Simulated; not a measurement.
Consider the energy of one form of TaS2 over another. The value is E(A) − E(B), in meV per atom.

A: TaS2 (P6₃/mmc), 6 atoms in the cell; this is a structure built by hand that this text hasn't matched to a measured one; metallic (partly filled levels) with PBE, k-point mesh 12×12×4 on the run's own vectors.
```xyz
6
Lattice="3.3016 0.0000 0.0000 -1.6508 2.8593 0.0000 0.0000 0.0000 12.0395" Properties=species:S:1:pos:R:3 pbc="T T T"
Ta     0.0000     1.9062     3.0099
S      1.6508     0.9531     4.5765
S      1.6508     0.9531     1.4433
Ta     1.6508     0.9531     9.0297
S      0.0000     1.9062    10.5963
S      0.0000     1.9062     7.4631
```

B: TaS2 (P6₃/mmc), 6 atoms in the cell; metallic (partly filled levels) with PBE, k-point mesh 12×12×4 on the run's own vectors.
```yaml
crystal:
  lattice:
    - [3.30077, 0.00000, 0.00000]
    - [-1.65038, 2.85855, 0.00000]
    - [0.00000, 0.00000, 11.74160]
  atoms:
    - { symbol: Ta, position: [0.00000, 0.00000, 0.25000] }
    - { symbol: S, position: [0.33333, 0.66667, 0.38338] }
    - { symbol: S, position: [0.33333, 0.66667, 0.11662] }
    - { symbol: Ta, position: [0.00000, 0.00000, 0.75000] }
    - { symbol: S, position: [0.66667, 0.33333, 0.88338] }
    - { symbol: S, position: [0.66667, 0.33333, 0.61662] }
```

Plane-wave PAW calculations with the program, its PAW set soft_1, cutoff 420 eV. The structures are at rest with PBE+D3(BJ); other levels are single points on them. Neutral cells; Fermi-Dirac smearing of at most 0.05 eV in the solids, energies taken to zero width. The lattices are those relaxed with PBE+D3(BJ), so at other levels the solids can be strained, which adds to the spread. A dispersion term (D3(BJ), or D4 for r2SCAN) was computed beside these levels and is taken off wherever the name lacks it. Space groups of crystals are read within 0.01 Å. Static lattices, no vibrational contributions. Cells are local rest points, mostly with their start's symmetry. The runs are scalar-relativistic, without spin-orbit coupling.

Levels: PBE, PBE+D3(BJ), LDA, PBEsol, RPBE.

Do the levels agree on which is lower?

too close to call: PBE (-4), PBEsol (4); TaS2 (P6₃/mmc) (B): PBE+D3(BJ) (8), LDA (9); TaS2 (P6₃/mmc) (A): RPBE (-12) (values in meV/atom; within 4 meV/atom of zero counts as too close to call). The levels shown span 21 meV/atom, from RPBE (-12) to LDA (9). They disagree on the sign.
